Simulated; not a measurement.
# SnO₂ (Pa-3, No. 205, 12 atoms in the cell; start mp-697; a measured phase of this formula has another space group)

Calculation: PBEsol (PAW).

Numerical settings: plane-wave cutoff 500 eV, 8×8×8 k mesh, gaussian smearing 0.02 eV, scalar-relativistic PAW data made under PBE.

Cell (relaxed at this level):

```
CELL_PARAMETERS angstrom
      5.11234     0.00000     0.00000
      0.00000     5.11234     0.00000
      0.00000     0.00000     5.11234
ATOMIC_POSITIONS crystal
  Sn 0.00000 0.50000 0.50000
  Sn 0.50000 0.50000 0.00000
  Sn 0.50000 0.00000 0.50000
  Sn 0.00000 0.00000 0.00000
  O  0.33932 0.16068 0.83932
  O  0.66068 0.83932 0.16068
  O  0.16068 0.83932 0.33932
  O  0.83932 0.16068 0.66068
  O  0.83932 0.33932 0.16068
  O  0.16068 0.66068 0.83932
  O  0.66068 0.66068 0.66068
  O  0.33932 0.33932 0.33932
```

```
Property                        Value
--------  ---------------------------
band gap  0.84 eV (on the SCF k mesh)
```

Note: the relaxation could not lower the start's symmetry, so the cell can be a saddle point above a distorted one.

Spin–orbit coupling is not included.

Static lattice: no zero-point or thermal effects.

The result took around 3 core-minutes (rough).

A start named mp-… is a Materials Project structure, which need not be a measured phase.
